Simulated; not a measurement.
The starting structures come from a database of crystals and need not be the phases stable at ambient conditions.

**Evanescent states of Cd(RhO2)2 (Fd-3m, spinel, not sure to be the ambient phase, 14 atoms a cell, 12.2 Å³ an atom) along the normal of (001)**

Calculation: r2SCAN (plane waves, PAW).

No gap correction and no spin-orbit coupling.

Energies count from the valence-band top; κ is the least over a 6×6 mesh across the current.

```
E (eV)  κ (1/Å)  where
------  -------  -----
0.04      0.145      Γ
0.12      0.192      Γ
0.20      0.205      Γ
0.28      0.213      Γ
0.36          …      Γ
0.44          …      Γ
0.52          …      Γ
0.60          …      Γ
0.68          …      Γ
0.76          …      Γ
0.84          …      Γ
0.92          …      Γ
1.00      0.156      Γ
1.08      0.131      Γ
1.16      0.097      Γ
1.24      0.029      Γ
```

**Question.** Complete the blanks.

**Answer.** 
- 0.36, κ (1/Å): 0.217
- 0.44, κ (1/Å): 0.219
- 0.52, κ (1/Å): 0.218
- 0.60, κ (1/Å): 0.214
- 0.68, κ (1/Å): 0.208
- 0.76, κ (1/Å): 0.200
- 0.84, κ (1/Å): 0.189
- 0.92, κ (1/Å): 0.174
